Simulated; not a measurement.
zinc blende AlAs, (001) cell, strained to Si (held in plane at the lattice of Si): strain -4.49 and -4.49 % in plane, +4.05 % along the normal after relaxing.

```
CELL_PARAMETERS angstrom
      3.86904     0.00000     0.00000
      0.00000     3.86904     0.00000
      0.00000     0.00000     5.96049
ATOMIC_POSITIONS crystal
  Al 0.00000 0.00000 0.00000
  As 0.50000 0.00000 0.25000
  Al 0.50000 0.50000 0.50000
  As 0.00000 0.50000 0.75000
```

Values marked by level come from PBE (plane waves to 420 eV, PAW); HSE06 (plane waves to 420 eV, PAW). Geometries and values that name no level are of the first. No spin–orbit coupling; PBE gaps are too small against experiment. Its k-point mesh 8×8×5, Fermi–Dirac width 0.01 eV. HSE06 ran on meshes of its own (5×5×4); its edges and gaps are taken over the mesh and over extra points off it, mostly where PBE has its edges.

All levels ran on one geometry.

```json
[
 {"level": "PBE", "mesh": "8×8×5", "gap (eV)": "1.12", "valence edge over the mean potential (eV)": "1.53", "conduction edge (eV)": "2.65"},
 {"level": "HSE06", "mesh": "5×5×4", "gap (eV)": "1.74", "valence edge over the mean potential (eV)": "1.09", "conduction edge (eV)": "2.83"}
]
```
